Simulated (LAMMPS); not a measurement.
SiC (zinc blende) at 2900 K and zero pressure, started from the melt, with several potentials, in cells of their own sizes.

Models:
- MEAM SiC.meam: classical MD, pair style meam, file SiC.meam (LAMMPS)
- SiC.edip: classical MD, pair style edip/multi, file SiC.edip (LAMMPS)
- SiC.gw: classical MD, pair style gw, file SiC.gw (LAMMPS)
- SiC.vashishta: classical MD, pair style vashishta, file SiC.vashishta (LAMMPS); P. Vashishta, R. K. Kalia, A. Nakano, and J. P. Rino. J. Appl. Phys. 101, 103515 (2007).
- SiCGe.tersoff-Si(D)-C: classical MD, pair style tersoff, file SiCGe.tersoff (SiCGe.tersoff-Si(D)-C) (LAMMPS); Tersoff, Phys Rev B, 39, 5566 (1989)
- SiC_Erhart-Albe.tersoff: classical MD, pair style tersoff, file SiC_Erhart-Albe.tersoff (LAMMPS); Erhart and Albe, Phys Rev B, 71, 035211 (2005)

```csv
potential,state,volume,"first peak of g(r), C-Si",coordination number of C by Si,self-diffusion coefficient of C (not corrected for cell size),mean phonon frequency,rough cost (ms per atom and simulated ps)
SiC.edip,liquid,14.58 ± 0.02 Å³/atom,"1.96 Å, height 3.3",2.43 (counted to 2.50 Å),(7.5 ± 0.4) × 10^-5 cm²/s,15.0 THz,1 to 3
MEAM SiC.meam,liquid,12.24 ± 0.03 Å³/atom,"2.07 Å, height 4.7",3.84 (counted to 2.62 Å),(9.2 ± 0.6) × 10^-6 cm²/s,21.1 THz,3 to 10
SiC.gw,liquid,11.71 ± 0.02 Å³/atom,"1.91 Å, height 5.3",3.67 (counted to 2.42 Å),(1.50 ± 0.07) × 10^-5 cm²/s,16.8 THz,3 to 10
SiCGe.tersoff-Si(D)-C,"slow or partial motion within 60 ps, no clear phase",14.43 ± 0.02 Å³/atom,"1.85 Å, height 3.8",1.78 (counted to 2.38 Å),-,19.8 THz,3 to 10
SiC_Erhart-Albe.tersoff,"slow or partial motion within 60 ps, no clear phase",15.98 ± 0.03 Å³/atom,"1.87 Å, height 5.1",2.20 (counted to 2.42 Å),-,18.7 THz,3 to 10
SiC.vashishta,liquid,14.636 ± 0.010 Å³/atom,"1.87 Å, height 5.2",-,(1.03 ± 0.02) × 10^-4 cm²/s,12.2 THz,10 to 30
```

Costs are rough: whole-run CPU time with set-up and analysis, from shared machines, in bands a factor of about three wide.

Caution: at ambient pressure real SiC sublimes or decomposes before or as it melts, so this liquid is the model's.

Caution (rows SiC.edip; SiC.vashishta): a run this short can hold a crystal over, or a liquid under, the potential's own melting point, which these runs don't give.

Caution (row MEAM SiC.meam): this liquid lies under the melting point of about 3560 K that MEAM SiC.meam gives, so it is undercooled.

Caution (row SiC.gw): this liquid lies under the melting point of about 3090 K that SiC.gw gives, so it is undercooled.

Caution (row SiC.vashishta): enthalpy drifts during the constant-pressure average: a transition or slow ageing; fluctuation values are void.

States go by the mean squared displacement: a species diffuses where it passes 1.5 Å², still rises and gives D over 1e-6 cm²/s; a crystal has left its structure where atoms lie 0.35 Å off their sites on average or a cubic box changes its shape by 3 %, or the axial ratios of another lie 8 % off the starting cell's, which the potential's own relaxation can also do.

Errors of D are the spread over four groups of atoms in one short run; a floor of about 5 %, a picked value, is safer.

The ± values are statistical; the model's systematic error is not in them.
